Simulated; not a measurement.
Relaxation of the outer planes of the (101) (indexed on the two-atom tetragonal cell) surface of TiAl in its 1x1 cell (cut with top plane Al + Ti, bottom plane Al + Ti), outermost plane spacing 2.32 Å in the ideal cut.

Calculation: PBE (plane waves to 420 eV, PAW).

Set-up: 16 atoms, Al8Ti8, 16.2 Å thick at the start; mesh 13x8x1; 0.1 eV smearing; dipole correction on; all atoms relaxed; held to the start's symmetry, so lower structures may exist; no spin, no spin-orbit, no U.

```
plane    atoms  bulk spacing to the next (Å)  relaxed spacing (Å)  change (%)         rumpling (Å)
-----  -------  ----------------------------  -------------------  ----------  -------------------
1      Ti + Al                         2.320                    …           …                    …
2      Ti + Al                         2.320                2.319        -0.1  0.02 (Al outermost)
```

Task: What belongs in the gaps?

Result: 
- 1, relaxed spacing (Å): 2.314
- 1, change (%): -0.3
- 1, rumpling (Å): 0.15 (Al outermost)
